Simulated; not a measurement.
Band edges of rutile SnO₂ (P4_2/mnm) under biaxial stress normal to c

Cell and atoms are relaxed with PBEsol to each stress (compression positive); bands and masses by r2SCAN, rigid bands (plane waves, PAW, scalar-relativistic). Strains are changes of length against the unloaded cell.

```
CELL_PARAMETERS angstrom
      4.76912     0.00000     0.00000
      0.00000     4.76912     0.00000
      0.00000     0.00000     3.21204
ATOMIC_POSITIONS crystal
  Sn 0.00000 0.00000 0.00000
  Sn 0.50000 0.50000 0.50000
  O  0.30627 0.30627 0.00000
  O  0.69373 0.69373 0.00000
  O  0.80627 0.19373 0.50000
  O  0.19373 0.80627 0.50000
```

```json
[
 {"stress (GPa)": "-6.00", "strain c (%)": "-1.47", "strain basal x (%)": "2.27", "gap (eV)": "1.477", "mₑ* c": "0.194", "mₑ* basal x": "0.23", "mₕ* c": "2.2", "mₕ* basal x": "1.46"},
 {"stress (GPa)": "-4.00", "strain c (%)": "-0.98", "strain basal x (%)": "1.46", "gap (eV)": "1.545", "mₑ* c": "0.194", "mₑ* basal x": "0.23", "mₕ* c": "2.1", "mₕ* basal x": "1.46"},
 {"stress (GPa)": "-2.00", "strain c (%)": "-0.49", "strain basal x (%)": "0.71", "gap (eV)": "1.613", "mₑ* c": "0.195", "mₑ* basal x": "0.23", "mₕ* c": "2.0", "mₕ* basal x": "1.46"},
 {"stress (GPa)": "0", "strain c (%)": "0", "strain basal x (%)": "0", "gap (eV)": "1.681", "mₑ* c": "0.196", "mₑ* basal x": "0.23", "mₕ* c": "1.96", "mₕ* basal x": "1.47"},
 {"stress (GPa)": "2.00", "strain c (%)": "0.49", "strain basal x (%)": "-0.67", "gap (eV)": "1.748", "mₑ* c": "0.198", "mₑ* basal x": "0.23", "mₕ* c": "1.89", "mₕ* basal x": "1.47"},
 {"stress (GPa)": "4.00", "strain c (%)": "0.99", "strain basal x (%)": "-1.32", "gap (eV)": "1.814", "mₑ* c": "0.199", "mₑ* basal x": "0.23", "mₕ* c": "1.83", "mₕ* basal x": "1.48"},
 {"stress (GPa)": "6.00", "strain c (%)": "1.50", "strain basal x (%)": "-1.95", "gap (eV)": "1.878", "mₑ* c": "0.20", "mₑ* basal x": "0.23", "mₕ* c": "1.77", "mₕ* basal x": "1.48"}
]
```

c is the normal of the loaded plane; basal y strains as basal x. Masses are conductivity masses at 300 K in electron masses.

### Question
From the two loads next to zero, find the biaxial modulus and the ratio of out-of-plane to in-plane strain.

### Answer
Between -2.00 and 2.00 GPa the strain along basal x changes by -1.38 % and that along c by 0.98 %. The modulus is 4.00/0.0138 = 290 GPa and the ratio of the strains -0.71 (PBEsol, atoms relaxed).

### Question
Is the response still linear at the largest tension?

### Answer
The modulus predicts 2.07 % at -6.00 GPa; the table has 2.27 %, so the crystal is softer there.

### Question
How fast does the gap move on either side of zero load?

### Answer
Under tension, (1.613 − 1.681) eV over -2.00 GPa = 34 meV/GPa, or about -9.6 eV per unit strain; under compression, (1.748 − 1.681) eV over 2.00 GPa = 34 meV/GPa, or about -10.0 eV per unit strain. The two slopes part by less than 1 meV/GPa; gaps are resolved to about 0.01 eV, which allows 10 meV/GPa, so these rows don't tell them apart.

Masses are those of dilute carriers in rigid bands with one relaxation time, without polarons. Third decimals of gaps are kept for the arithmetic. Spin-orbit coupling is left out. Every relaxation keeps the rutile phase (space group P4_2/mnm under this load), so a transition, a distortion that breaks the symmetry or fracture can't show.
